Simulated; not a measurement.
Input and output of a self-consistent single point for SrSiGe (P-6m2, 3 atoms in the cell) (unnamed code).

Method: PBEsol, default PAW files made with PBE (plane waves; the unnamed code).

```yaml
crystal:
  lattice:
    - [4.27399, 0.00000, 0.00000]
    - [-2.13700, 3.70139, 0.00000]
    - [0.00000, 0.00000, 4.46856]
  atoms:
    - { symbol: Sr, position: [0.66667, 0.33333, 0.00000] }
    - { symbol: Si, position: [0.33333, 0.66667, 0.50000] }
    - { symbol: Ge, position: [0.00000, 0.00000, 0.50000] }
```

Reference input (self-consistent single point, DFT, PBEsol, plane waves, default PAW files made with PBE): kpoints.mp_grid.grid = 7 7 6; hamiltonian.xc = pbesol; hamiltonian.pseudopotentials = {kind: paw} (the program's default PAW files); scf.occupations.method = cold; scf.occupations.width = 0.272 eV. This run's input differs from it in these lines:

Unnamed-code input:
```diff
@@ -16,3 +16,3 @@
 scf:
-  occupations: { method: cold, width: 0.272 eV }
+  occupations: { method: cold, width: 0.1 eV }
 output:
```

Output, abridged:

```
SCF iter   1: F=—  HF=-8368.435050 eV  |F-HF|=—  |Δ(HF+E_count)|=         —  Δρ=3.24e-3  dr2=2.71e-2  ethr=1.77e-3  ⟨swp⟩=6.5  Hψ=3325  notcnv=0
all-band conjugate gradients solve this SCF's bands
preconditioner: auto → Kerker (q_TF=auto, 2.338 Å⁻¹)
SCF iter   2: F=—  HF=-8368.430481 eV  |F-HF|=—  |Δ(HF+E_count)|=   4.57e-3  S|Δr|=    0.00e0  Δρ=2.28e-3  dr2=1.49e-2  ethr=9.68e-5  ⟨swp⟩=1.3  Hψ=853  notcnv=0
   [... lines left out ...]
SCF iter   5: F=—  HF=-8368.425872 eV  |F-HF|=—  |Δ(HF+E_count)|=   1.71e-5  S|Δr|=    0.00e0  Δρ=1.30e-4  dr2=1.79e-5  ethr=3.04e-7  ⟨swp⟩=2.0  Hψ=995  notcnv=0
SCF iter   6: F=—  HF=-8368.425859 eV  |F-HF|=—  |Δ(HF+E_count)|=   1.29e-5  S|Δr|=    0.00e0  Δρ=3.33e-5  dr2=8.11e-7  ethr=6.39e-8  ⟨swp⟩=2.0  Hψ=995  notcnv=0
SCF iter   7: F=-8368.425859 eV  HF=-8368.425859 eV  |F-HF|=4.71e-9  |Δ(HF+E_count)|=   2.34e-8  S|Δr|=    0.00e0  Δρ=7.79e-6  dr2=3.01e-8  ethr=3.57e-10  ⟨swp⟩=4.5  Hψ=3135  notcnv=0
SCF 1 converged in 7 iterations: F = -8368.425859 eV  dr2 = 3.01e-8
Stability not checked (fill_not_monotonic)
Free energy (F): -8368.425859 eV
Internal energy: -8368.422101 eV  (E = F + TS)
E sigma→0 (E₀):  -8368.424606 eV
Entropy (-TS):   -0.003758 eV (-1.253 meV/atom)
Fermi energy:    8.929735 eV
--- Forces (eV/Å), atoms counted from 1 ---
  atom   1  Sr     0.00000000     0.00000000     0.00000000
   [... zero for the other atoms too ...]
--- Stress (GPa, compression-positive) ---
       -0.479692       0.000000       0.000000
        0.000000      -0.479692       0.000000
        0.000000       0.000000       0.085601
  P = ⅓ Tr σ = -0.2913 GPa (-2.913 kbar)
  The stress holds the Pulay correction. Without it, at fixed plane waves, as pw.x and ABINIT print it: P = -0.3089 GPa
```

The run converged in 7 iterations. Against the reference run the free energy is nearly the same (within 1 meV/atom) and the pressure goes from -0.16 to -0.29 GPa.

The starting cell comes from a database of computed structures (which also holds hypothetical and non-ambient phases and stackings), without a prior relaxation at this level. Its lattice was rescaled by a random factor within 2.5 % of one. The unnamed code's pressure includes its estimate of the finite-basis (Pulay) stress.
